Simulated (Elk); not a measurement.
Elk is run on RuAl (P1, 2 atoms in the cell), and the run fails. The aim is a self-consistent single point with DFT, revPBE, all-electron FP-LAPW, Elk's shipped species files, default APW+lo basis.

Cell that was meant: a = 2.9900 Å, b = 2.9900 Å, c = 2.9900 Å, α = 90.00°, β = 90.00°, γ = 90.00°.

Part of the input:

```
  0

xctype
  101

stype
  1
```

Log, with long lists cut:

```
│ Elk code version 10.2.4 started │

│ Current task : 0 │

Error(getxcdata): xctype not defined :      101
```

**Question.** From the messages shown, name the fault and mend the input.

**Answer.** The fault is a value outside the range that the key allows. The key takes a closed set or range of values. To fix it, use an allowed value. The program stopped before any SCF iteration.

An input that runs soundly differs in these lines (not the only fix; some lines may just follow from the change or write a value another way):
```diff
-  101
+  21
```

With that input, the run converged in 16 iterations: total energy -129937.4208 eV; Fermi level (on the code's own zero) 10.35 eV (DFT, revPBE, all-electron FP-LAPW, Elk's shipped species files, default APW+lo basis).

On the sound input: the starting cell has typed, rounded lattice constants, without a prior relaxation at this level. Its atoms were displaced at random from the sites of space group no. 221. Spin polarisation is off. Values depend on the basis (sphere radii, cutoffs, local orbitals), which need not be converged. Without a gap this mesh is coarse (it stands for a supercell whose shortest vector is 15 Å).
